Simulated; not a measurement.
Take TiO2 in the anatase structure (space group I4_1/amd, No. 141; a = 3.770 Å, c = 9.552 Å) as the base.

Now apply this change: every O is replaced by C; the structure is relaxed again.

Levels (PAW): PBEsol (420 eV, without spin-orbit coupling); r2SCAN (500 eV, no spin-orbit coupling).

The geometry is relaxed with PBEsol.

PBEsol pressure: 0.0 GPa

### Question
How does going to r2SCAN change the pressure?

### Answer
The pressure goes from zero to 4.0 GPa.

Single points use the geometry relaxed with PBEsol. Their cutoffs differ, which shifts pressures a little. No phonon test of stability was made. As relaxed here, TiC2 is a hypothetical phase, not in the database extracts checked. The final runs are not spin-polarised.
